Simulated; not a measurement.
# Point defect Zn interstitial in zinc-blende ZnS

The numbers are results of PBE, PAW (plane waves to 420 eV), not measurements. The supercell holds 64 host sites (2×2×2 repeats of a cell of 8 atoms), with a 2×2×2 shifted k-point sampling for the final energies. Site at the start: void with 4S nearest. Finite-size correction: monopole term and site-potential alignment. Dielectric constants: PBE linear response of the host. Host gap at this level: 2.01 eV. These values are not converged in cell size to better than tenths of an eV. The semilocal functional narrows the gap, so deep levels can fall outside it. Spin–orbit coupling is left out. Each state is the lowest found from its start.

Formation energies E_f are given with the Fermi level at the valence-band maximum. Chemical conditions: S-rich (Δμ(Zn) = -1.65 eV; only phases computed here count, gases as isolated molecules at 0 K); Zn-rich (Δμ(Zn) = 0.00 eV; only phases computed here count, gases as isolated molecules at 0 K). Reference phases: Zn: hcp Zn; S: isolated S8 molecule.

The name describes the start; the neighbours show where the atoms ended.

Charges with a result: +2, +1, 0. Others weren't obtained, and one of them could lie lower, also by skipping a charge.

```tsv
charge	moment (μB)	largest move off a lattice site (Å)	neighbours of the last Zn atom of the defect at the end (Å)	image correction with alignment (eV)	E_f, S-rich (eV)	E_f, Zn-rich (eV)
+2	not spin-polarised	0.17	S 2.35, S 2.35, S 2.35, S 2.35	0.98	1.42	-0.23
+1*	1.0	0.14	S 2.45, S 2.45, S 2.45, S 2.45	–	–	–
0*	not spin-polarised	0.23	S 2.58, S 2.58, S 2.58, S 2.58	–	–	–
```

* At charges +1 and 0, electrons are counted as occupying the conduction band at this level and cell size, so no level is given. Yet the S neighbours move outward with each added electron, which points to charge held at least partly at the interstitial. A deep level of the defect is thus not ruled out.

No other site or start that was run ended lower by more than 0.1 eV.
